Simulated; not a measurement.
**Ir: uniaxial strain ε_zz = +3.58 %**

The reference is Ir in the fcc (Cu type) structure (space group Fm-3m, No. 225; a = 3.872 Å; relaxed with 0.1 eV smearing). Axes: x, y, z lie along the cube axes.

Modification: uniaxial strain ε_zz = +3.58 %, all other strain components held at zero; the atoms relax in the strained cell.

Method: Kohn–Sham DFT with the PBE functional, run with PAW and 420 eV plane waves, without spin-orbit coupling. Γ-centred 29×29×29 mesh, Fermi–Dirac width 0.1 eV.

```tsv
quantity	base	changed	shift
volume per atom	14.51 Å³	15.03 Å³	+0.52 Å³
space group	Fm-3m (No. 225)	I4/mmm (No. 139)	–
shortest interatomic distance	2.738 Å	2.738 Å	0.000 Å
energy relative to the base (free energy F)	0 meV/atom	+31 meV/atom	+31 meV/atom
pressure (mean of the normal stresses, compression positive)	0.0 GPa	-10.9 GPa	-10.9 GPa
band gap	zero	zero	–
stress (xx, yy, zz, yz, xz, xy; compression positive)	–	(-7.1, -7.1, -18.4, 0.0, 0.0, 0.0) GPa	–
```

Final structure:

```xyz
1
Lattice="0.0000 1.9358 2.0051 1.9358 0.0000 2.0051 1.9358 1.9358 0.0000" Properties=species:S:1:pos:R:3 pbc="T T T"
Ir     0.0000     0.0000     0.0000
```

Cost of the whole job for the changed cell (relaxation, final SCF and bands): very roughly 70 core-seconds.

Stability against distortions was not tested. The final runs are not spin-polarised.
